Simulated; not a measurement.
One structure in several materials: (110) film, 7 layers, bare. Model cells with vacuum, each cut from its own PBE crystal and relaxed in the symmetry of the start; in-plane lattice held, smallest surface cell. Spin was allowed only where a name says so.

Candidates: KCl (rock salt); MgO (rock salt); LiF (rock salt); AgCl (rock salt). No spin-orbit coupling.

**Question.** Rank these by gap (lowest first), as PBE gives it.

**Answer.** AgCl (rock salt) (0.96 eV), MgO (rock salt) (2.0 eV), KCl (rock salt) (4.3 eV), LiF (rock salt) (6.1 eV)
